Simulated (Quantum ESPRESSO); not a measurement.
A self-consistent single point of MnCrB₂ (Amm2, 4 atoms in the cell) with Quantum ESPRESSO

Computed with PBEsol, SSSP 1.1.2 efficiency (PBE) pseudopotentials (plane waves; Quantum ESPRESSO).

Input:

```fortran
&control
   calculation = 'scf'
   prefix = 'pwscf'
   outdir = './tmp/'
   pseudo_dir = './'
   tprnfor = .true.
   tstress = .true.
/
&system
   ibrav = 0
   celldm(1) = 5.5391463192
   nat = 4
   ntyp = 3
   ecutwfc = 50
   ecutrho = 400
   occupations = 'smearing'
   smearing = 'gaussian'
   degauss = 0.0073499
   nspin = 2
   starting_magnetization(1) = 0.267
   starting_magnetization(2) = 0.214
   input_dft = 'pbesol'
/
&electrons
   conv_thr = 1.0d-10
   mixing_beta = 0.5
/
ATOMIC_SPECIES
Mn    54.9380  mn_pbe_v1.5.uspp.F.UPF
Cr    51.9961  cr_pbe_v1.5.uspp.F.UPF
B     10.8100  b_pbe_v1.4.uspp.F.UPF
ATOMIC_POSITIONS crystal
Mn    0.0000000000    0.1445600000    0.1445600000
Cr    0.5000000000    0.8570700000    0.8570700000
B     0.5000000000    0.5662400000    0.5662400000
B     0.0000000000    0.4321300000    0.4321300000
K_POINTS automatic
7 7 7  0 0 0
CELL_PARAMETERS alat
   1.0000000000     0.0000000000     0.0000000000
   0.0000000000     0.5063779557     1.3216969900
   0.0000000000    -0.5063779557     1.3216969900
```

Output, abridged:

```
     Message from routine setup:
     using ibrav=0 with symmetry is DISCOURAGED, use correct ibrav instead
     G-vector sticks info
     --------------------
     sticks:   dense  smooth     PW     G-vecs:    dense   smooth      PW
     Sum        1379     695    235                30737    10893    2079

     bravais-lattice index     =            0
     lattice parameter (alat)  =       5.5391  a.u.
     unit-cell volume          =     227.4915 (a.u.)^3
     number of atoms/cell      =            4
     number of atomic types    =            3
     number of electrons       =        35.00
     number of Kohn-Sham states=           22
     kinetic-energy cutoff     =      50.0000  Ry
     charge density cutoff     =     400.0000  Ry
     scf convergence threshold =      1.0E-10
     mixing beta               =       0.5000
     number of iterations used =            8  plain     mixing
     Exchange-correlation= PBESOL
                           (   1   4  10   8   0   0   0)

     crystal axes: (cart. coord. in units of alat)
               a(1) = (   1.000000   0.000000   0.000000 )
               a(2) = (   0.000000   0.506378   1.321697 )
               a(3) = (   0.000000  -0.506378   1.321697 )

     reciprocal axes: (cart. coord. in units 2 pi/alat)
               b(1) = (  1.000000  0.000000 -0.000000 )
               b(2) = ( -0.000000  0.987405  0.378302 )
               b(3) = (  0.000000 -0.987405  0.378302 )

     ./mn_pbe_v1.5.uspp.F.UPF
     Pseudo is Ultrasoft + core correction, Zval = 15.0
     Using radial grid of  859 points,  6 beta functions with:
     Q(r) pseudized with  8 coefficients,  rinner =    0.950   0.950   0.950
                                                       0.950   0.950

     ./cr_pbe_v1.5.uspp.F.UPF
     Pseudo is Ultrasoft + core correction, Zval = 14.0
     Using radial grid of  857 points,  6 beta functions with:
     Q(r) pseudized with  8 coefficients,  rinner =    0.950   0.950   0.950
                                                       0.950   0.950

     ./b_pbe_v1.4.uspp.F.UPF
     Pseudo is Ultrasoft + core correction, Zval =  3.0
     Using radial grid of  781 points,  4 beta functions with:
     Q(r) pseudized with  8 coefficients,  rinner =    1.100   1.100   1.100

     atomic species   valence    mass     pseudopotential
     Mn               15.00    54.93800     Mn( 1.00)
     Cr               14.00    51.99610     Cr( 1.00)
     B                 3.00    10.81000     B ( 1.00)

     Starting magnetic structure
     atomic species   magnetization
     Mn              0.267
     Cr              0.214
     B               0.000

      4 Sym. Ops. (no inversion) found

   Cartesian axes

     site n.     atom                  positions (alat units)
         1        Mn     tau(   1) = (   0.0000000   0.0000000   0.3821290  )
         2        Cr     tau(   2) = (   0.5000000   0.0000000   2.2655737  )
         3        B      tau(   3) = (   0.5000000   0.0000000   1.4967954  )
         4        B      tau(   4) = (   0.0000000   0.0000000   1.1422898  )

     number of k points=    64  Gaussian smearing, width (Ry)=  0.0073
                       cart. coord. in units 2pi/alat
        k(    1) = (   0.0000000   0.0000000   0.0000000), wk =   0.0029155
        k(    2) = (   0.0000000  -0.1410578   0.0540431), wk =   0.0116618
        k(    3) = (   0.0000000  -0.2821156   0.1080862), wk =   0.0116618
   [... 61 lines left out ...]

     Dense  grid:    30737 G-vectors     FFT dimensions: (  36,  50,  50)

     Smooth grid:    10893 G-vectors     FFT dimensions: (  25,  36,  36)

     Initial potential from superposition of free atoms

     starting charge      33.4993, renormalised to      35.0000

     negative rho (up, down):  4.268E-04 2.742E-04

     Self-consistent Calculation

     iteration #  1     ecut=    50.00 Ry     beta= 0.50
     Davidson diagonalization with overlap
     ethr =  1.00E-02,  avg # of iterations =  2.7

     negative rho (up, down):  2.348E-04 1.055E-03

     total energy              =    -393.44476591 Ry
     estimated scf accuracy    <      10.79737273 Ry

     total magnetization       =     2.09 Bohr mag/cell
     absolute magnetization    =     2.40 Bohr mag/cell

     iteration #  2     ecut=    50.00 Ry     beta= 0.50
     Davidson diagonalization with overlap
     ethr =  1.00E-02,  avg # of iterations =  4.0

     negative rho (up, down):  3.420E-04 1.424E-03

     total energy              =    -395.78757068 Ry
     estimated scf accuracy    <      47.26854776 Ry

     total magnetization       =     0.45 Bohr mag/cell
     absolute magnetization    =     0.48 Bohr mag/cell

     iteration #  3     ecut=    50.00 Ry     beta= 0.50
     Davidson diagonalization with overlap
     ethr =  1.00E-02,  avg # of iterations =  3.8

     negative rho (up, down):  1.917E-04 1.170E-03

     total energy              =    -398.57578601 Ry
     estimated scf accuracy    <       2.46730505 Ry

     total magnetization       =     3.07 Bohr mag/cell
     absolute magnetization    =     3.54 Bohr mag/cell

   [... 16 blocks of this kind left out ...]

     iteration # 20     ecut=    50.00 Ry     beta= 0.50
     Davidson diagonalization with overlap
     ethr =  2.23E-12,  avg # of iterations =  3.4

     negative rho (up, down):  3.049E-04 7.671E-04

     total energy              =    -399.09368348 Ry
     estimated scf accuracy    <          1.4E-10 Ry

     total magnetization       =     2.03 Bohr mag/cell
     absolute magnetization    =     2.23 Bohr mag/cell

     iteration # 21     ecut=    50.00 Ry     beta= 0.50
     Davidson diagonalization with overlap
     ethr =  3.98E-13,  avg # of iterations =  4.2

     negative rho (up, down):  3.049E-04 7.671E-04

     Magnetic moment per site  (integrated on atomic sphere of radius R)
     atom   1 (R=0.306)  charge= 12.6322  magn=  1.6822
     atom   2 (R=0.305)  charge= 11.4661  magn=  0.2759
     atom   3 (R=0.253)  charge=  1.4537  magn= -0.0355
     atom   4 (R=0.253)  charge=  1.4628  magn= -0.0213

     End of self-consistent calculation

     Number of k-points >= 100: set verbosity='high' to print the bands.

     the Fermi energy is    17.6161 ev

!    total energy              =    -399.09368348 Ry
     estimated scf accuracy    <          4.3E-11 Ry
     smearing contrib. (-TS)   =      -0.00096044 Ry
     internal energy E=F+TS    =    -399.09272305 Ry

     The total energy is F=E-TS. E is the sum of the following terms:
     one-electron contribution =    -155.83312404 Ry
     hartree contribution      =      98.09422922 Ry
     xc contribution           =     -54.52757647 Ry
     ewald contribution        =    -286.82625175 Ry

     total magnetization       =     2.03 Bohr mag/cell
     absolute magnetization    =     2.23 Bohr mag/cell

     convergence has been achieved in  21 iterations

     negative rho (up, down):  3.049E-04 7.671E-04

     Forces acting on atoms (cartesian axes, Ry/au):

     atom    1 type  1   force =     0.00000000    0.00000000   -0.01402303
     atom    2 type  2   force =     0.00000000    0.00000000   -0.00317213
     atom    3 type  3   force =     0.00000000    0.00000000    0.00931377
     atom    4 type  3   force =     0.00000000    0.00000000    0.00788140

     Total force =     0.018857     Total SCF correction =     0.000004

     negative rho (up, down):  3.049E-04 7.671E-04
          total   stress  (Ry/bohr**3)                   (kbar)     P=     -108.41
  -0.00063303   0.00000000   0.00000000          -93.12        0.00        0.00
   0.00000000  -0.00075272   0.00000000            0.00     -110.73        0.00
   0.00000000   0.00000000  -0.00082505            0.00        0.00     -121.37

   JOB DONE.
```

The run converged in 21 iterations.

The starting cell comes from a database of computed structures (which also holds hypothetical and non-ambient phases and stackings), without a prior relaxation at this level. The moments of Mn and Cr were started parallel; an antiparallel start, which this cell also allows, was not tried here, so the state found need not be the lowest. With a pressure of about -11 GPa the cell is away from its equilibrium volume at this level.

Cost on one core of a shared machine: roughly 2 min.
